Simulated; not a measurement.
Lattice thermal conductivity (direction average) of SiC in the wurtzite structure from the phonon Boltzmann equation with three-phonon and isotope scattering, PBEsol functional, plane-wave PAW; third-order constants from a 128-atom supercell out to 4.9 Å, harmonic mesh 8×8×4, k mesh 8×8×4, scattering mesh 19×19×11. Another polymorph of this substance is known too; which is more stable was not tested here. Dynamical quadrupoles are not included in the interpolation of the phonons between the solved wave vectors. Unless called populations, κ holds the coherence term between modes besides the Boltzmann populations.

```tsv
T (K)	κ (W/m/K)
250	611
300	442
400	282
500	208
600	166
800	119
1000	?
```

Problem. Fit a power law y = A x^b to κ (y) against T (x) over the rows shown, predict the withheld row, and say how far to trust it.

Solution. With u = ln x and v = ln y, the means are 6.085 and 5.563, Σ(u−ū)(v−v̄) = -1.329 and Σ(u−ū)² = 0.9453, so the slope is -1.41 and the intercept 14.12. The largest residual of the fit is 35. At x = 1000 it predicts 82.0; the computed value is 93.6, so the extrapolation misses by -11.6 (-12.4 %). The form of the fit is imposed, not derived, and one withheld row is a single test of it.

Four-phonon, boundary and defect scattering are left out; adding them would lower the computed value.

No phase change or melting is allowed for: the numbers belong to this structure as given.

The PAW data sets were generated under PBE and serve the other functionals too.
